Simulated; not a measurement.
A structure of (Ga,Al)2O3 alloy cell Al7GaO12 (kappa-alumina start) off equilibrium:

```xyz
40
Lattice="4.9122 0.0009 -0.0010 0.0016 8.4349 0.0013 -0.0019 0.0014 9.0613" Properties=species:S:1:pos:R:3 pbc="T T T"
Ga     3.3421     1.2721     1.8722
Al     1.5627     7.1475     6.3877
Al     4.0363     5.4839     6.3797
Al     0.8817     2.9550     1.9014
Ga     3.3547     7.0850     0.1044
Al     1.5518     1.3456     4.7085
Al     4.0297     2.8750     4.6859
Al     0.8941     5.5405     0.1558
Al     0.8667     0.3051     0.0182
Al     4.0427     8.1575     4.5833
Al     1.6250     4.4759     4.5858
Al     3.2931     3.9876     0.0647
Al     3.3637     1.3586     7.1764
Al     1.5039     7.1393     2.6993
Al     4.0112     5.5278     2.6455
Al     0.9042     2.9323     7.2115
O      4.8106     4.3007     1.2827
O      0.1258     4.1181     5.8058
O      2.5588     0.0890     5.8210
O      2.2645     8.3083     1.2858
O      1.5990     7.0863     8.1871
O      3.2328     1.3535     3.7430
O      0.7873     2.8496     3.6952
O      4.1673     5.5378     8.1719
O      0.1180     6.8681     1.2881
O      4.8233     1.5121     5.7747
O      2.3747     2.7218     5.7658
O      2.5681     5.6131     1.1881
O      2.3604     5.6484     5.8595
O      2.5402     2.8459     1.3316
O      0.1657     1.4352     1.3218
O      4.8026     6.9988     5.8468
O      1.7009     1.4409     7.9630
O      3.2107     7.0203     3.4139
O      0.7770     5.6211     3.4517
O      4.1384     2.8254     7.9773
O      3.2528     4.2440     3.7558
O      1.6785     4.2087     8.2574
O      4.1555     0.0872     8.2607
O      0.7633     8.4181     3.7747
```

Method: PBE (plane waves to 420 eV, PAW). Spin–orbit coupling is left out. Its k-point mesh 5×3×3, Fermi–Dirac width 0.01 eV.

Problem. What forces act on the atoms (eV/Å, in the order given), and what is the pressure?

Solution. 
```tsv
atom	Fx	Fy	Fz
Ga1	-0.053	-0.036	-0.042
Al2	0.009	-0.079	0.016
Al3	0.062	0.092	-0.001
Al4	0.075	-0.112	-0.110
Ga5	0.001	-0.079	0.059
Al6	-0.034	0.027	-0.055
Al7	-0.046	0.004	-0.026
Al8	0.062	0.010	-0.100
Al9	0.017	-0.090	-0.020
Al10	-0.072	-0.002	0.013
Al11	-0.090	0.043	0.006
Al12	0.092	-0.079	-0.122
Al13	0.015	-0.066	0.013
Al14	0.099	0.023	-0.035
Al15	0.019	-0.086	0.012
Al16	-0.043	0.047	-0.013
O17	-0.029	-0.015	0.065
O18	-0.008	0.011	0.051
O19	0.018	-0.001	0.058
O20	0.085	0.056	0.080
O21	-0.066	0.032	-0.075
O22	0.036	-0.023	-0.029
O23	-0.016	0.023	-0.098
O24	0.028	-0.066	-0.029
O25	-0.004	0.109	0.007
O26	0.008	-0.027	0.084
O27	-0.002	0.050	0.066
O28	-0.049	0.027	0.144
O29	0.048	0.008	0.052
O30	-0.153	0.046	0.056
O31	-0.062	0.048	0.112
O32	0.014	-0.008	0.080
O33	-0.030	0.120	-0.015
O34	0.044	-0.050	0.059
O35	0.024	0.057	0.055
O36	-0.021	-0.055	0.024
O37	-0.046	-0.051	-0.075
O38	0.039	0.012	-0.104
O39	0.049	0.029	-0.082
O40	-0.023	0.047	-0.084
```

Pressure: 0.76 GPa.
